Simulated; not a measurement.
Consider the following.

Host crystal: monolayer 1H MoS2, with a band gap (PBE, scalar-relativistic without spin-orbit coupling).

End structure of CH3 on monolayer 1H MoS2, one in a 3x3 cell, started at the site 'top S':

```xyz
31
Lattice="9.5540 0.0000 0.0000 -4.7770 8.2740 0.0000 0.0000 0.0000 22.5000" Properties=species:S:1:pos:R:3 pbc="T T T"
Mo    -0.0552     1.8679    11.2569
Mo    -1.5942     4.5947    11.2544
Mo    -3.1845     7.2902    11.2569
Mo     3.2383     1.8690    11.2569
Mo     1.5923     4.5967    11.2500
Mo     0.0006     7.3519    11.2502
Mo     6.3692     1.8385    11.2545
Mo     4.7776     4.5940    11.2544
Mo     3.1827     7.3527    11.2502
S      1.5919     0.9177    12.6913
S     -0.0055     3.6944    12.8122
S     -1.5790     6.4194    12.8140
S      4.7952     0.9129    12.8123
S      3.1896     3.6948    12.8139
S      1.5919     6.4337    12.8032
S      7.9419     0.9129    12.8140
S      6.3689     3.6757    12.8095
S      4.7629     6.4199    12.8122
S      1.5919     0.9177     9.7482
S     -0.0056     3.6852     9.6902
S     -1.5868     6.4244     9.6898
S      4.7873     0.9175     9.6903
S      3.1892     3.6855     9.6898
S      1.5919     6.4338     9.6956
S      7.9502     0.9172     9.6899
S      6.3689     3.6757     9.6972
S      4.7709     6.4245     9.6903
C      1.5918     0.9172    14.4963
H      2.5937     0.6202    14.8265
H      1.3478     1.9331    14.8270
H      0.8339     0.1977    14.8263
```

Set-up: 31 atoms; mesh 2x2x1; 0.01 eV smearing; dipole correction on; single point; no symmetry held, on the structure that PBE left; spin-polarised, no spin-orbit, no U, no dispersion correction. The starting moment vanished. The cell has an odd number of electrons, and its highest occupied band is filled at some k-points and empty at others: this is a metallic state, which the coarse mesh samples only roughly, so the adsorption energy is not converged with the mesh. The program's check for a lower electronic state was not made. At the end it is bonded to S. In PBE it is, or lies within 0.03 eV of, the lowest of the starts that converged; the order may differ at this level.

A negative adsorption energy means that the adsorbate is more stable on the surface than in its reference.

What is the computed adsorption energy against CH4(g) − ½ H2(g) at the same level (r2SCAN, at the PBE geometry)?

2.10 eV

What is the computed change of the step from the bottom to the top vacuum level, against the clean slab (r2SCAN, at the PBE geometry)?

-0.94 eV
